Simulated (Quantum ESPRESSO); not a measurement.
**Several settings converged on a (111) slab of Na2Te (cut from a parent of space group no. 225; 6 atoms in the cell)**

```
CELL_PARAMETERS angstrom
      5.15322     0.00000     0.00000
      2.57661     4.46282     0.00000
      0.00000     0.00000    20.31140
ATOMIC_POSITIONS crystal
  Na 0.00000 0.00000 0.34463
  Na 0.66667 0.66667 0.44821
  Na 0.33333 0.33333 0.55179
  Na 0.00000 0.00000 0.65537
  Te 0.33333 0.33333 0.39642
  Te 0.66667 0.66667 0.60358
```

Base method: LDA (PZ), GBRV 1.5 ultrasoft (LDA) pseudopotentials (plane waves; Quantum ESPRESSO 7.5).

Base settings: ecutwfc = 40 Ry; ecutrho = 200 Ry; occupations = smearing; smearing = fermi-dirac; degauss = 0.00147 Ry; potentials = {Na: na_lda_v1.5.uspp.F.UPF, Te: te_lda_v1.uspp.F.UPF}; K_POINTS = automatic 3 3 1 0 0 0; conv_thr = 1e-10 Ry; mixing_beta = 0.3.

The count of work is k-points × plane waves × bands × iterations; it is no time. Core times come from one kind of shared machine, to one figure; runs under 30 s give none.

**The vacuum**

The mesh stays at the base's, so the ladder's end is converged at best in this setting alone.

Only quantities that move along the ladder and can be compared are tabulated.

```csv
vacuum between outermost atoms (Å),free energy less the last step's (meV/atom),largest difference of a force vector from the last step's (eV/Å),gap on the mesh (eV),count of work / last,core time / last (rough)
3.0,24.29,0.311,1.403,0.26,–
5.0,2.29,0.014,1.556,0.31,0.3
7.0,0.48,0.003,1.759,0.37,0.4
10.0,0.02,0.000,1.862,0.45,0.4
14.0,-0.03,0.000,1.877,0.60,0.5
20.0,0.00,0.000,1.878,0.73,1.0
30.0,0.00,0.000,1.878,1.0,1
```

Smallest vacuum between outermost atoms (Å) that holds the gap on the mesh within 0.02 eV of the last step, with all finer ones: 10.0, at about 0.4 of the last step's time; the step before is off by 0.12 eV.

Smallest vacuum between outermost atoms (Å) that holds the forces within 0.02 eV/Å of the last step, with all finer ones: 5.0, at 0.31 of the last step's count of work and about 0.3 of the last step's time; the step before is off by 0.31 eV/Å.

Smallest vacuum between outermost atoms (Å) that holds the free energy within 2 meV/atom of the last step, with all finer ones: 7.0, at 0.37 of the last step's count of work and about 0.4 of the last step's time; the step before is off by 2.3 meV/atom.

**The plane-wave cutoff**

Moved along: ecutrho.

The mesh stays at the base's, so the ladder's end is converged at best in this setting alone.

Only quantities that move along the ladder and can be compared are tabulated.

| ecutwfc | free energy less the last step's (meV/atom) | largest difference of a force vector from the last step's (eV/Å) | count of work / last | core time / last (rough) |
|---|---|---|---|---|
| 20 Ry | 3325.94 | 0.015 | 0.12 | – |
| 24 Ry | 806.17 | 0.004 | 0.17 | – |
| 28 Ry | 166.36 | 0.001 | 0.19 | – |
| 34 Ry | 9.98 | 0.001 | 0.26 | 0.3 |
| 40 Ry | 3.21 | 0.000 | 0.35 | 0.3 |
| 48 Ry | 2.17 | 0.000 | 0.43 | 0.6 |
| 80 Ry | 0.00 | 0.000 | 1.0 | 1 |

State of the free energy at the end of the ladder: still drifting one way, by 3.2 meV/atom over the last two steps, so the last step is no safe reference.

Coarsest ecutwfc that holds the forces within 0.005 eV/Å of the last step, with all finer ones: 24 Ry, at 0.17 of the last step's count of work; the step before is off by 0.015 eV/Å.

On the base run: the starting cell comes from a database of computed structures (which also holds hypothetical and non-ambient phases and stackings), without a prior relaxation at this level. The slab is cut from that crystal, and its faces are unrelaxed. Its lattice was rescaled by up to half a per cent. Spin-orbit coupling is off. Spin polarisation is off, though cut faces can carry moments; a gap of a slab can lie between surface states.
